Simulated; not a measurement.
A geometry from early in the relaxation of a constructed model of the (0001) surface of hcp Hf, a layer of Si in place of the second plane (bottom of the slab: a bare face, its two planes held).

```xyz
6
Lattice="3.2049 0.0000 0.0000 -1.6024 2.7755 0.0000 0.0000 0.0000 28.0000" Properties=species:S:1:pos:R:3 pbc="T T T"
Hf     1.6024     0.9252     8.0499
Hf     0.0000     1.8503    10.5836
Hf     1.6024     0.9252    13.1172
Hf     0.0000     1.8503    15.6508
Si     1.6024     0.9252    17.8004
Hf     0.0000     1.8503    19.9501
```

Model: 6-atom slab, 11.9 Å thick at the start, 13x13x1 mesh, Fermi-Dirac 0.1 eV, dipole correction, one frame; start symmetry kept, larger cells not searched; no spin, no spin-orbit, no U.

### Question
Which of the free atoms feel forces over three tenths of the largest in PBE, and what are they? Held atoms (counted from 1): 1, 2.

### Answer


```json
[
 {"atom": "Hf6", "Fx (eV/Å)": "0.00", "Fy": "0.00", "Fz": "-0.50"},
 {"atom": "Si5", "Fx (eV/Å)": "0.00", "Fy": "0.00", "Fz": "0.41"},
 {"atom": "Hf3", "Fx (eV/Å)": "0.00", "Fy": "0.00", "Fz": "0.22"}
]
```
